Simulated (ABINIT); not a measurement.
Input and output of a self-consistent single point for LiI (I4mm, 2 atoms in the cell) (ABINIT).

Method of the run: PBE, PAW (JTH v2.0 PBE PAW) (plane waves; ABINIT).

The change in words: 1 x 1 x 1 supercell, one Li atom moved by 0.02 angstrom along z. Reference geometry:
```yaml
crystal:
  lattice:
    - [0.00000, 3.02505, 3.02505]
    - [3.02505, 0.00000, 3.02505]
    - [3.02505, 3.02505, 0.00000]
  atoms:
    - { symbol: Li, position: [0.00000, 0.00000, 0.00000] }
    - { symbol: I, position: [0.50000, 0.50000, 0.50000] }
```

Reference input (self-consistent single point, DFT, PBE, plane waves, PAW (JTH v2.0 PBE PAW)): pseudos = [Li.GGA_PBE-JTH.xml, I.GGA_PBE-JTH.xml]; ecut = 544 eV; pawecutdg = 1088 eV; pawxcdev = 0; ixc = 11; occopt = 3; tsmear = 0.00183747 Ha; ngkpt = 6 6 6; nshiftk = 1; shiftk = 0 0 0; potentials = JTH v2.0 PBE PAW; nband = 10. This run's input differs from it in these lines:

```diff
@@ -13,3 +13,3 @@
 xred
-         0.0000000000    0.0000000000    0.0000000000
+         0.0033060000    0.0033060000    0.9966940000
          0.5000000000    0.5000000000    0.5000000000
```

Output (repeated stretches shortened):

```
--- !BeginCycle
solver: {iscf: 17, nstep: 50, nline: 4, wfoptalg: 10, }
tolerances: {tolvrs: 1.00E-12, }
...

     iter   Etot(hartree)      deltaE(h)  residm     nres2
 ETOT  1  -19.169151712045    -1.917E+01 5.599E-01 5.788E-01
 ETOT  2  -19.274851994509    -1.057E-01 2.435E-02 1.158E-01
 ETOT  3  -19.274137451550     7.145E-04 9.588E-04 4.195E-02
 ETOT  4  -19.274091386563     4.606E-05 2.885E-04 1.106E-03
 ETOT  5  -19.274107504007    -1.612E-05 2.491E-05 2.058E-04
   [... 4 lines left out ...]
 ETOT 10  -19.274107322449    -6.551E-12 5.326E-07 1.546E-10
 ETOT 11  -19.274107322440     9.607E-12 1.336E-07 2.718E-11
 ETOT 12  -19.274107322436     3.237E-12 8.130E-08 3.345E-12
 ETOT 13  -19.274107322437    -2.132E-13 1.381E-07 3.583E-13
 At SCF step   13       nres2   =  3.58E-13 < tolvrs=  1.00E-12 =>converged.

 Cartesian components of stress tensor (hartree/bohr^3)
  sigma(1 1)=  1.52146766E-05  sigma(3 2)=  0.00000000E+00
  sigma(2 2)=  1.52146766E-05  sigma(3 1)=  0.00000000E+00
  sigma(3 3)=  1.49234541E-05  sigma(2 1)=  0.00000000E+00

 ----iterations are completed or convergence reached----

 reduced coordinates (array xred) for    2 atoms
       0.003306000000      0.003306000000      0.996694000000
       0.500000000000      0.500000000000      0.500000000000
 cartesian forces (eV/Angstrom) at end:
    1      0.00000000000000     0.00000000000000    -0.00593460413955
    2     -0.00000000000000    -0.00000000000000     0.00593460413955
 frms,max,avg= 3.4263453E-03 5.9346041E-03   0.000E+00  0.000E+00 -2.778E-04 e/A
   [... lines left out ...]
 Fermi (or HOMO) energy (hartree) =  -0.08448   Average Vxc (hartree)=  -0.29679
 Fermi (or HOMO) energy (eV) =  -2.29872   Average Vxc (eV)=  -8.07613
   [... lines left out ...]
'-kT*entropy'       :  7.83997168738352E-16
total_energy        : -1.92741076227009E+01
total_energy_eV     : -5.24475141080267E+02
...

-Cartesian components of stress tensor (GPa)         [Pressure= -4.4478E-01 GPa]
- sigma(1 1)=  4.47631163E-01  sigma(3 2)=  0.00000000E+00
- sigma(2 2)=  4.47631163E-01  sigma(3 1)=  0.00000000E+00
- sigma(3 3)=  4.39063105E-01  sigma(2 1)=  0.00000000E+00

 Calculation completed.
```

The run converged in 13 iterations. Against the reference run the free energy stays essentially unchanged (within 1 meV/atom), the pressure moves little (-0.45 to -0.44 GPa), the largest force goes from 0.000 to 0.006 eV/Å and the gap on the mesh stays at 4.188 eV.

The starting cell has typed, rounded lattice constants, without a prior relaxation at this level. Its lattice was rescaled by up to half a per cent. For this run, on top of that: 1 x 1 x 1 supercell, one Li atom moved by 0.02 angstrom along z. Spin-orbit coupling is off.

Cost on one core of a shared machine: roughly 30 s.
